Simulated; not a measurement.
A self-consistent single point of NbAu2 (P1, 3 atoms in the cell) with the unnamed code.

Method: PBEsol with spin-orbit coupling, PAW files made with PBE (plane waves; the unnamed code).

```
CELL_PARAMETERS angstrom
      4.67647     0.00000     0.00000
     -2.33824     4.04994     0.00000
      0.00000     0.00000     2.74310
ATOMIC_POSITIONS crystal
  Nb 0.00929 0.01657 0.99113
  Au 0.66379 0.32103 0.49230
  Au 0.32692 0.66241 0.51656
```

Reference input (self-consistent single point, DFT, PBEsol, plane waves, PAW files made with PBE): kpoints.mp_grid.grid = 5 5 7; hamiltonian.xc = pbesol; hamiltonian.pseudopotentials = {kind: paw} (the program's default PAW files); scf.occupations.method = fermi_dirac; scf.occupations.width = 0.136 eV. This run's input differs from it in these lines:

Unnamed-code input:
```diff
@@ -14,3 +14,6 @@
   xc: pbesol
-  pseudopotentials: { paw: { folder: ./paw }, kind: paw }
+  pseudopotentials: { paw: { folder: ./paw }, kind: paw_fr }
+magnetization:
+  noncollinear: true
+  spin_orbit: true
 scf:
```

Output (repeated stretches shortened):

```
SCF iter   1: F=—  HF=-30598.121423 eV  |F-HF|=—  |Δ(HF+E_count)|=         —  Δρ=2.69e-1  dr2=8.34e1  dr2_m=0.00e0 (ungated)  ethr=3.10e-3  |M|=0.00e0 ∫|m|=0.00e0 μB  |m|>n=0.0e0 m-floor=0.0e0 τ_xc=0.0e0  β_m=0.30  ⟨swp⟩=7.1  Hψ=25308  notcnv=0  defer=7
all-band conjugate gradients solve this SCF's bands
preconditioner: auto → Kerker (q_TF=auto, 2.720 Å⁻¹)
spin=Noncollinear: Kerker preconditioning applied to the charge; magnetization (m_x, m_y, m_z) channels mix plain (no charge-response kernel on spin).
   [... lines left out ...]
SCF iter   9: F=—  HF=-30588.497484 eV  |F-HF|=—  |Δ(HF+E_count)|=   9.35e-8  Δρ=1.71e-5  dr2=2.51e-7  dr2_m=0.00e0 (ungated)  ethr=1.48e-9  |M|=0.00e0 ∫|m|=0.00e0 μB  |m|>n=0.0e0 m-floor=0.0e0 τ_xc=0.0e0  β_m=0.88  ⟨swp⟩=2.2  Hψ=8340  notcnv=0  defer=14
SCF iter  10: F=-30588.497484 eV  HF=-30588.497484 eV  |F-HF|=1.23e-8  |Δ(HF+E_count)|=   4.32e-8  Δρ=3.79e-6  dr2=1.51e-8  dr2_m=0.00e0 (ungated)  ethr=1.96e-10  |M|=0.00e0 ∫|m|=0.00e0 μB  |m|>n=0.0e0 m-floor=0.0e0 τ_xc=0.0e0  ⟨swp⟩=5.4  Hψ=17228  notcnv=0
SCF 1 converged in 10 iterations: F = -30588.497484 eV  dr2 = 1.51e-8
Magnetization: |M| = 0.0000 μB,  M = (+0.0000, +0.0000, +0.0000) μB
Absolute magnetization: 0.0000 μB (∫|m|)
  site 0: m = (+0.0000, +0.0000, +0.0000) μB, |m| = 0.0000 μB  (R = 1.13 Å)
  site 1: m = (+0.0000, +0.0000, +0.0000) μB, |m| = 0.0000 μB  (R = 1.10 Å)
  site 2: m = (+0.0000, +0.0000, +0.0000) μB, |m| = 0.0000 μB  (R = 1.10 Å)
Free energy (F): -30588.497484 eV
Internal energy: -30588.431817 eV  (E = F + TS)
E sigma→0 (E₀):  -30588.464650 eV
Entropy (-TS):   -0.065667 eV (-21.889 meV/atom)
Fermi energy:    20.313926 eV
--- Forces (eV/Å), atoms counted from 1 ---
  atom   1  Nb    -0.01563789    -0.52427709     0.11300191
  atom   2  Au    -0.29744179     0.53807244     0.02127024
  atom   3  Au     0.31307997    -0.01379499    -0.13427235
--- Stress (GPa, compression-positive) ---
       -7.699981       0.945961       0.007942
        0.945961      -5.440794      -0.206910
        0.007942      -0.206910      -5.093569
  P = ⅓ Tr σ = -6.0781 GPa (-60.781 kbar)
  The stress holds the Pulay correction. Without it, at fixed plane waves, as pw.x and ABINIT print it: P = -6.2878 GPa
```

The run converged in 10 iterations. Against the reference run the pressure goes from -4.96 to -6.08 GPa and the largest force goes from 0.626 to 0.615 eV/Å.

The starting cell comes from a database of computed structures (which also holds hypothetical and non-ambient phases and stackings), without a prior relaxation at this level. Its atoms were displaced at random from the sites of space group no. 191. With a pressure of about -6 GPa the cell is away from its equilibrium volume at this level. The unnamed code's pressure includes its estimate of the finite-basis (Pulay) stress.

Cost on one core of a shared machine: roughly 50 s.
